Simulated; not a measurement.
Response to strain in SnS

Base system: SnS in the GeS type structure (space group Pnma, No. 62).

```yaml
crystal:
  lattice:
    - [10.91161, 0.00000, 0.00000]
    - [0.00000, 3.95337, 0.00000]
    - [0.00000, 0.00000, 4.11206]
  atoms:
    - { symbol: Sn, position: [0.61722, 0.75000, 0.59282] }
    - { symbol: Sn, position: [0.88278, 0.25000, 0.09282] }
    - { symbol: Sn, position: [0.38278, 0.25000, 0.40718] }
    - { symbol: Sn, position: [0.11722, 0.75000, 0.90718] }
    - { symbol: S, position: [0.35513, 0.75000, 0.97618] }
    - { symbol: S, position: [0.14487, 0.25000, 0.47618] }
    - { symbol: S, position: [0.64487, 0.25000, 0.02382] }
    - { symbol: S, position: [0.85513, 0.75000, 0.52382] }
```

Cartesian axes are those of the cell as printed.

Strains are applied to the cell and any free atomic positions relax; under biaxial strain the out-of-plane vector relaxes too; under stress the whole cell relaxes.

Level of theory: PBEsol-D3(BJ), PAW, cutoff 420 eV, without spin-orbit coupling.

Band gaps are read at a coarse set of k-points, so they are upper bounds at this level of theory.

| case | band gap | volume per atom |
|---|---|---|
| base | 0.30 eV | 22.17 Å³ |
| biaxial strain +1.14 %, plane normal [001], relaxed out of plane | 0.23 eV | 22.37 Å³ |
| biaxial strain +4.48 %, plane normal [001], relaxed out of plane | zero | 23.02 Å³ |
| isotropic strain +0.73 % | [?] | 22.66 Å³ |
| uniaxial strain ε_yy = −1.38 % | 0.08 eV | 21.87 Å³ |
| uniaxial strain ε_zz = −0.96 % | 0.18 eV | 21.96 Å³ |
| uniaxial stress, 1 GPa compression along z | 0.10 eV | 21.95 Å³ |

Problem. What belongs in the blank?

Solution. 
- isotropic strain +0.73 %, band gap: 0.45 eV

Stability under load was not tested beyond the relaxation. All final runs are without spin polarisation. Gaps under 0.05 eV, about the width of the smearing, are given as zero. The zero or small gap of SnS under biaxial strain +1.14 %, plane normal [001], relaxed out of plane, SnS under biaxial strain +4.48 %, plane normal [001], relaxed out of plane, SnS under uniaxial strain ε_yy = −1.38 % and SnS under uniaxial strain ε_zz = −0.96 % can change with the level of theory.
